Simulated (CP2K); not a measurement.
Input and output of a self-consistent single point for a (111) slab of ZrO2 (cut from a parent of space group no. 225; 6 atoms in the cell) (CP2K).

Level of theory: CP2K with PBE, GPW, DZVP-MOLOPT-SR-GTH basis, GTH-PBE potentials (GTH_POTENTIALS).

```xyz
6
Lattice="3.6172 0.0000 0.0000 1.8086 3.1326 0.0000 0.0000 0.0000 18.4301" Properties=species:S:1:pos:R:3 pbc="T T T"
O      1.8086     1.0442     7.0000
O      0.0000     0.0000     8.4767
O      3.6172     2.0884     9.9534
O      1.8086     1.0442    11.4301
Zr     3.6172     2.0884     7.7383
Zr     0.0000     0.0000    10.6917
```

Reference input (self-consistent single point, DFT PBE, GPW, DZVP-MOLOPT-SR-GTH basis, GTH-PBE potentials (GTH_POTENTIALS)): CUTOFF = 500 Ry; REL_CUTOFF = 50 Ry; SMEAR/METHOD = FERMI_DIRAC; ELECTRONIC_TEMPERATURE = 116.05 K; KPOINTS/SCHEME = MONKHORST-PACK 4 4 1; GAMMA_CENTERED = T; XC_FUNCTIONAL = PBE; O/BASIS_SET = DZVP-MOLOPT-SR-GTH; O/POTENTIAL = GTH-PBE-q6; Zr/BASIS_SET = DZVP-MOLOPT-SR-GTH; Zr/POTENTIAL = GTH-PBE-q12; METHOD = GPW. This run's input differs from it in these lines:

```diff
@@ -40,4 +40,3 @@
     &KPOINTS
-      SCHEME MONKHORST-PACK 4 4 1
-      GAMMA_CENTERED T
+      SCHEME MONKHORST-PACK 7 7 1
     &END KPOINTS
```

The program printed (abridged):

```
 SCF WAVEFUNCTION OPTIMIZATION

  Step     Update method      Time    Convergence         Total energy    Change
     1 NoMix/Diag. 0.20E+00      -     2.09252203      -158.9161631679 -1.59E+02
     2 Broy./Diag. 0.20E+00      -     0.12109785      -152.2499994673  6.67E+00
     3 Broy./Diag. 0.20E+00      -     0.27315603      -156.2312891470 -3.98E+00
     4 Broy./Diag. 0.20E+00      -     0.04954036      -159.6315968440 -3.40E+00
     5 Broy./Diag. 0.20E+00      -     0.07077946      -158.2494147366  1.38E+00
     6 Broy./Diag. 0.20E+00      -     0.01864497      -158.7360580264 -4.87E-01
   [... 37 lines left out ...]
    44 Broy./Diag. 0.20E+00      -     0.00000030      -158.7896636443  3.03E-06
    45 Broy./Diag. 0.20E+00      -     0.00000014      -158.7896606803  2.96E-06
    46 Broy./Diag. 0.20E+00      -     0.00000016      -158.7896605032  1.77E-07
    47 Broy./Diag. 0.20E+00      -     0.00000003      -158.7896605878 -8.46E-08
  *** SCF run converged in    47 steps ***

  Overlap energy of the core charge distribution:               0.00000000000067
  Self energy of the core charge distribution:               -338.96291348807404
  Core Hamiltonian energy:                                     85.30287173710930
  Hartree energy:                                             120.85504905165293
  Exchange-correlation energy:                                -25.98466788847159
  Electronic entropic energy:                                  -0.00000000000000
  Fermi energy:                                                -0.01566240514209

  Total energy:                                              -158.78966058778272
  Total energy (extrapolated to T->0):                       -158.78966058778272

                     Mulliken Population Analysis

   [... lines left out ...]

 STRESS| Analytical stress tensor [bar]
 STRESS|                        x                   y                   z
 STRESS|      x       -5.49215465913E+04   4.57460403747E+00   1.76238148904E-01
 STRESS|      y        4.57460403747E+00  -5.49270763824E+04   5.06125175486E-02
 STRESS|      z        1.76238148904E-01   5.06125175486E-02  -1.45467945893E+04
 STRESS| 1/3 Trace                                            -4.14651391877E+04
```

The run converged in 47 iterations. Against the reference run the free energy is nearly the same (within 1 meV/atom), the largest force moves little (1.048 to 1.045 eV/Å) and the gap on the mesh goes from 3.714 to 3.675 eV.

The starting cell has typed, rounded lattice constants, without a prior relaxation at this level. The slab is cut from that crystal, and its faces are unrelaxed. Its lattice was rescaled by up to half a per cent. Spin polarisation is off, though cut faces can carry moments; a gap of a slab can lie between surface states. Values carry the incompleteness of an atom-centred basis. Forces in this geometry exceed 1 eV/Å.

Cost on one core of a shared machine: roughly 2 min.
